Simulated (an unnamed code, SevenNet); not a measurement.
For LiNbO₃ (R-3c, No. 167, 10 atoms in the cell; start mp-552588; high-temperature phase), the machine-learned potential SevenNet-0 (trained on PBE and PBE+U data) gives:

- equilibrium lattice constant a = 5.273 Å
- lattice parameter c = 13.900 Å

What does r²SCAN+rVV10 in the unnamed code (PAW) give for the same quantities?


- lattice constant a: 5.171 Å (drops by 1.9 %)
- lattice parameter c: 13.653 Å (drops by 1.8 %)

Changes are worked out from the printed values.

Unless a cell is named, each level is at its own relaxed cell (SevenNet-0 11.15, r²SCAN+rVV10 10.54 Å³/atom).

Caveats: the relaxation could not lower the start's symmetry, so the cell can be a saddle point above a distorted one (SevenNet-0). The unnamed code's density-functional and Hartree–Fock values are scalar-relativistic unless marked +SOC, with PAW data made under PBE.

A start named mp-… is a Materials Project structure, which need not be a measured phase.

The unnamed code is a quantum-chemistry and plane-wave program.
